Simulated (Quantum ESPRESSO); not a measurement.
Pressure against volume in wurtzite ZnO (space group 186) (Quantum ESPRESSO, PBEsol)

```yaml
crystal:
  lattice:
    - [3.15564, 0.00000, 0.00000]
    - [-1.57782, 2.73286, 0.00000]
    - [0.00000, 0.00000, 5.05873]
  atoms:
    - { symbol: Zn, position: [0.33333, 0.66667, 0.00000] }
    - { symbol: Zn, position: [0.66667, 0.33333, 0.50000] }
    - { symbol: O, position: [0.33333, 0.66667, 0.38200] }
    - { symbol: O, position: [0.66667, 0.33333, 0.88200] }
```

Method: PBEsol, GBRV 1.5 ultrasoft (PBESOL) pseudopotentials (plane waves; Quantum ESPRESSO). Settings: ecutwfc = 65 Ry; ecutrho = 325 Ry; occupations = smearing; smearing = fd; degauss = 0.000734986 Ry; potentials = {Zn: zn_pbesol_v1.uspp.F.UPF, O: o_pbesol_v1.2.uspp.F.UPF}; K_POINTS = automatic 12 12 7 0 0 0; conv_thr = 1e-10 Ry; mixing_beta = 0.7. The cell above is the first row's. The rows scale it uniformly. In all rows fractional positions and the k mesh are held.

```
V (Å^3/atom)  P (GPa)
------------  -------
10.9065             ?
11.1436          9.85
11.3807          6.06
11.6178          2.66
11.8549         -0.38
12.0920         -3.11
12.3291         -5.55
12.5662         -7.74
12.8033         -9.70
```

Taking a cubic for P over the 8 complete rows: With u = V - 12.0, the rows have u = -0.8564, -0.6193, -0.3822, -0.1451, 0.0920, 0.3291, 0.5662, 0.8033. Least squares gives P = -2.089 - 11.3513·u + 2.6659·u² - 0.4149·u³. Residuals (row less fit): 0.002, -0.002, -0.002, 0.005, 0.001, 0.001, -0.003, 0.002; standard error 0.004 (degrees of freedom: 4). The fitted pressure is zero at V0 = 11.82, where dP/dV = -12.33, so B0 = -V0·dP/dV = 146 GPa.

Estimate the missing P (V = 10.9065); what did the run itself give?

u = -1.0935, so P = -2.089 - 11.3513 × (-1.0935) + 2.6659 × (-1.0935)² - 0.4149 × (-1.0935)³ = 14.054 GPa. The calculation gives 14.09 GPa, 0.036 GPa above the prediction (0.2 % of the range of P in the table). The row lies outside the fitted rows, so this is an extrapolation. From the scatter of the fitted rows alone, a prediction at this place has a standard error of 0.009 GPa, so the miss is 3.9 times that.

Carrying the step between the two nearest rows on in a straight line would have given 13.64, off by 0.45; series whose last step already gives the withheld value aren't shown. The scan was laid around a cell of about the measured size, scaled by a guess for this functional; axis ratios and inner coordinates come from that cell. The runs keep the symmetry of the cell, so they don't test it for distortions. The shape of the cell and the inner coordinates aren't relaxed, so V0 and B0 belong to this uniform scaling; a relaxed crystal lies no higher in energy and is usually softer (forces reach 0.05 eV/Å in these rows). Cutoffs and mesh are single choices, not tested for convergence of this quantity. Series with a scatter that would blur these digits, or in which a gap closes, are not shown.

Terms beyond the fitted order, or numerical noise in single rows, can give a miss of this size; the table doesn't tell which.
